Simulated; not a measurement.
# Effect of biaxial strain −1.34 %, plane normal [110], relaxed out of plane on KBr

The reference is KBr in the rock salt structure (space group Fm-3m, No. 225; a = 6.7052 Å). Axes: x, y, z lie along the cube axes.

Now apply this change: biaxial strain −1.34 %, plane normal [110], relaxed out of plane (Cartesian); in-plane vectors clamped, the third vector and the atoms free.

Method: PBE, no spin-orbit coupling. Settings: 9×9×9 k-points, 0.05 eV Fermi–Dirac smearing.

The volume per atom falls by 0.616 Å³ (37.68 Å³ → 37.07 Å³) and the space group goes from Fm-3m (No. 225) to Immm (No. 71). The shortest interatomic distance decreases by 0.045 Å (3.353 Å → 3.308 Å) and the energy goes up by 1.1 meV/atom. The pressure (mean of the normal stresses, compression positive) goes from zero to 0.24 GPa and the band gap goes up by 0.02 eV (4.31 eV → 4.33 eV). The gap character stays direct at Γ and the electron mass is still 0.39 mₑ (at Γ). The valence-band top at Γ (three highest levels, from the VBM) changes from 0.00, 0.00, 0.00 eV to 0.00, -0.02, -0.05 eV and the out-of-plane strain amounts to +1.06 %. The ratio −ε⊥/ε∥ is 0.79.

Final structure (turned so that z lies along the plane normal):

```
KBr
1.0
    4.67778     0.00000     0.00000
    0.00000     6.61538     0.00000
    2.33889     3.30769     2.39568
Br K
1 1
Direct
  0.00000   0.00000   0.00000
  0.00000   0.50000   0.00000
```

Masses are band curvatures over ±0.01 Å⁻¹ around the edge. Stability against distortions was not tested. k-point labels follow each cell's own Brillouin zone.
